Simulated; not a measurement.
**A computed series for WC: response to strain and stress**

The reference is WC (space group P-6m2, No. 187; a = 2.922 Å, c = 2.846 Å; relaxed with 0.1 eV smearing). Axes: x lies along a and z along c of the hexagonal cell.

Strains are applied to the cell and any free atomic positions relax; under stress the whole cell relaxes.

All numbers come from an electronic-structure code, PBE, PAW, cutoff 420 eV, no spin-orbit coupling.

Candidates:
(a) uniaxial stress, 1 GPa tension along z
(b) strain tensor (xx, yy, zz, yz, xz, xy) = (+1.59, −0.99, +0.45, +1.15, −0.31, −0.43) %
(c) strain tensor (xx, yy, zz, yz, xz, xy) = (+0.69, −2.35, +0.16, +1.67, −0.36, −0.35) %

Notes on the quantities. energy relative to the base: free energy F.

**Question.** Order them by energy relative to the base, highest first.

**Answer.** (c) strain tensor (xx, yy, zz, yz, xz, xy) = (+0.69, −2.35, +0.16, +1.67, −0.36, −0.35) % (+24 meV/atom), (b) strain tensor (xx, yy, zz, yz, xz, xy) = (+1.59, −0.99, +0.45, +1.15, −0.31, −0.43) % (+12 meV/atom), (a) uniaxial stress, 1 GPa tension along z (0.0 meV/atom)

Beyond what the load breaks, stability against distortions was not tested. All final runs are without spin polarisation.
